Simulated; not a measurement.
A structure of fcc Ir (0 0 1) on cubic KTaO3 (0 0 1) (film strained to the substrate, started from cuts of the bulks and a machine-learned relaxation; slabs K4O10Ta3 and Ir12, which can lie off the formulas) off equilibrium:

```xyz
29
Lattice="4.0246 0.0000 -0.0140 0.0000 4.0246 -0.0064 1.5835 -1.3848 27.6107" Properties=species:S:1:pos:R:3 pbc="T T T"
K      3.9648    -0.0395     1.3295
O      1.9674     1.9786     1.5251
K      3.9927    -0.0238     5.4683
Ta     1.9733     1.9814     3.3694
O      3.9877     1.9830     3.5255
O      1.9774    -0.0301     3.5360
O      1.9837     1.9854     5.5917
K      4.0088    -0.0169     9.6615
Ta     1.9870     1.9936     7.5676
O      4.0073     1.9806     7.5600
O      2.0003    -0.0267     7.5701
O      1.9998     1.9921     9.5419
K      4.0381    -0.0140    13.7928
Ta     2.0095     1.9957    11.7700
O      4.0203     1.9955    11.5943
O      2.0047    -0.0169    11.6052
O      2.0199     1.9982    13.6113
Ir     2.6963     1.9909    18.5989
Ir     4.4989    -0.0211    18.5954
Ir     4.6969     1.9885    16.8691
Ir     2.4769    -0.0243    16.8806
Ir     2.7150     1.9970    22.2504
Ir     4.5141    -0.0147    22.2482
Ir     4.7183     1.9942    20.4389
Ir     2.4932    -0.0183    20.4492
Ir     2.7331     1.9999    25.8168
Ir     4.5319    -0.0049    25.8230
Ir     4.7346     2.0020    24.0910
Ir     2.5106    -0.0125    24.1010
```

All values below come from PBE (plane waves to 420 eV, PAW). No spin–orbit coupling; the runs are not spin-polarised. Its k-point mesh 8×8×1, Fermi–Dirac width 0.05 eV.

Question: What forces act on the atoms (eV/Å, in the order given), and what is the pressure?

Answer: 
```json
[
 {"atom": "K1", "Fx": "-0.007", "Fy": "0.001", "Fz": "0.092"},
 {"atom": "O2", "Fx": "0.025", "Fy": "-0.004", "Fz": "-0.271"},
 {"atom": "K3", "Fx": "0.008", "Fy": "-0.009", "Fz": "0.122"},
 {"atom": "Ta4", "Fx": "-0.006", "Fy": "0.001", "Fz": "0.652"},
 {"atom": "O5", "Fx": "0.006", "Fy": "-0.002", "Fz": "-0.129"},
 {"atom": "O6", "Fx": "-0.008", "Fy": "0.002", "Fz": "-0.131"},
 {"atom": "O7", "Fx": "0.003", "Fy": "-0.004", "Fz": "-0.218"},
 {"atom": "K8", "Fx": "0.010", "Fy": "-0.009", "Fz": "-0.129"},
 {"atom": "Ta9", "Fx": "0.012", "Fy": "-0.012", "Fz": "0.025"},
 {"atom": "O10", "Fx": "-0.007", "Fy": "0.021", "Fz": "-0.003"},
 {"atom": "O11", "Fx": "-0.022", "Fy": "0.007", "Fz": "-0.003"},
 {"atom": "O12", "Fx": "0.006", "Fy": "-0.004", "Fz": "0.192"},
 {"atom": "K13", "Fx": "0.022", "Fy": "0.000", "Fz": "-0.074"},
 {"atom": "Ta14", "Fx": "-0.006", "Fy": "0.000", "Fz": "-0.766"},
 {"atom": "O15", "Fx": "-0.008", "Fy": "0.001", "Fz": "0.158"},
 {"atom": "O16", "Fx": "0.010", "Fy": "0.000", "Fz": "0.154"},
 {"atom": "O17", "Fx": "-0.048", "Fy": "0.003", "Fz": "0.295"},
 {"atom": "Ir18", "Fx": "-0.190", "Fy": "-0.005", "Fz": "-0.255"},
 {"atom": "Ir19", "Fx": "0.158", "Fy": "0.003", "Fz": "-0.159"},
 {"atom": "Ir20", "Fx": "-0.664", "Fy": "-0.001", "Fz": "-0.331"},
 {"atom": "Ir21", "Fx": "0.723", "Fy": "0.003", "Fz": "-0.099"},
 {"atom": "Ir22", "Fx": "-0.376", "Fy": "-0.005", "Fz": "0.294"},
 {"atom": "Ir23", "Fx": "0.335", "Fy": "0.005", "Fz": "0.274"},
 {"atom": "Ir24", "Fx": "-0.339", "Fy": "-0.003", "Fz": "-0.276"},
 {"atom": "Ir25", "Fx": "0.377", "Fy": "0.006", "Fz": "-0.279"},
 {"atom": "Ir26", "Fx": "-0.750", "Fy": "0.083", "Fz": "0.159"},
 {"atom": "Ir27", "Fx": "0.709", "Fy": "-0.078", "Fz": "0.279"},
 {"atom": "Ir28", "Fx": "-0.152", "Fy": "0.075", "Fz": "0.186"},
 {"atom": "Ir29", "Fx": "0.178", "Fy": "-0.076", "Fz": "0.241"}
]
```

Pressure: -2.31 GPa.
